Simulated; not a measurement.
Starting structure for OH on the 1x1 (100) surface of rock-salt TiC (cut with top plane C + Ti), one in a 2x2 cell, started at the site 'top Ti'.

Host crystal: rock-salt TiC, a metal or without a clear band gap (PBE).

```yaml
crystal:
  lattice:
    - [6.12783, 0.00000, 0.00000]
    - [0.00000, 6.12783, 0.00000]
    - [0.00000, 0.00000, 25.50000]
  atoms:
    - { symbol: C, position: [0.00000, 0.00000, 0.37102] }
    - { symbol: C, position: [0.00000, 0.50000, 0.37102] }
    - { symbol: C, position: [0.50000, 0.00000, 0.37102] }
    - { symbol: C, position: [0.50000, 0.50000, 0.37102] }
    - { symbol: Ti, position: [0.25000, 0.25000, 0.37574] }
    - { symbol: Ti, position: [0.25000, 0.75000, 0.37574] }
    - { symbol: Ti, position: [0.75000, 0.25000, 0.37574] }
    - { symbol: Ti, position: [0.75000, 0.75000, 0.37574] }
    - { symbol: C, position: [0.25000, 0.25000, 0.45751] }
    - { symbol: C, position: [0.25000, 0.75000, 0.45751] }
    - { symbol: C, position: [0.75000, 0.25000, 0.45751] }
    - { symbol: C, position: [0.75000, 0.75000, 0.45751] }
    - { symbol: Ti, position: [0.00000, 0.00000, 0.45820] }
    - { symbol: Ti, position: [0.00000, 0.50000, 0.45820] }
    - { symbol: Ti, position: [0.50000, 0.00000, 0.45820] }
    - { symbol: Ti, position: [0.50000, 0.50000, 0.45820] }
    - { symbol: C, position: [0.00000, 0.00000, 0.54249] }
    - { symbol: C, position: [0.00000, 0.50000, 0.54249] }
    - { symbol: C, position: [0.50000, 0.00000, 0.54249] }
    - { symbol: C, position: [0.50000, 0.50000, 0.54249] }
    - { symbol: Ti, position: [0.25000, 0.25000, 0.54180] }
    - { symbol: Ti, position: [0.25000, 0.75000, 0.54180] }
    - { symbol: Ti, position: [0.75000, 0.25000, 0.54180] }
    - { symbol: Ti, position: [0.75000, 0.75000, 0.54180] }
    - { symbol: C, position: [0.25000, 0.25000, 0.62898] }
    - { symbol: C, position: [0.25000, 0.75000, 0.62898] }
    - { symbol: C, position: [0.75000, 0.25000, 0.62898] }
    - { symbol: C, position: [0.75000, 0.75000, 0.62898] }
    - { symbol: Ti, position: [0.00000, 0.00000, 0.62426] }
    - { symbol: Ti, position: [0.00000, 0.50000, 0.62426] }
    - { symbol: Ti, position: [0.50000, 0.00000, 0.62426] }
    - { symbol: Ti, position: [0.50000, 0.50000, 0.62426] }
    - { symbol: O, position: [0.50000, 0.00000, 0.71447] }
    - { symbol: H, position: [0.58976, 0.00000, 0.74584] }
```

Level of theory: PBE (plane waves to 420 eV, PAW).

Slab: 34 atoms, 6.6 Å thick at the start under the adsorbate (thin: gaps and levels are the slab's own); k 5x5x1, smearing 0.1 eV, dipole-corrected; 16 atoms held, the rest relaxed; symmetry of the start imposed; spin-polarised, no spin-orbit, no U, no dispersion correction. Held atoms (counted from 1): 1, 2, 3, 4, 5, 6, 7, 8, 9, 10, 11, 12, 13, 14, 15, 16.

**Question.** Which atoms move most when this structure relaxes, how far, and what energy is gained?

**Answer.** the energy falls by 1.09 eV. The run ends with a moment of 0.0 μB a cell. At the end it is bonded to Ti. In PBE it is, or lies within 0.03 eV of, the lowest of the starts that converged. Moves over a fifth of the largest (Å, atoms counted from 1):

```tsv
atom	Δx	Δy	Δz
Ti31	0.00	0.00	0.35
H34	0.19	0.00	-0.26
O33	0.01	0.00	-0.10
```

Path of the relaxation:

| step | E − E_final (eV) | largest force component (eV/Å) |
|---|---|---|
| 1 | 1.092 | 3.535 |
| 2 | 0.414 | 2.655 |
| 3 | 0.171 | 3.279 |
| 4 | 0.104 | 2.633 |
| 6 | 0.006 | 0.254 |
| 7 | 0.001 | 0.151 |
| 8 | 0.000 | 0.015 |
| 9 | 0.000 | 0.015 |
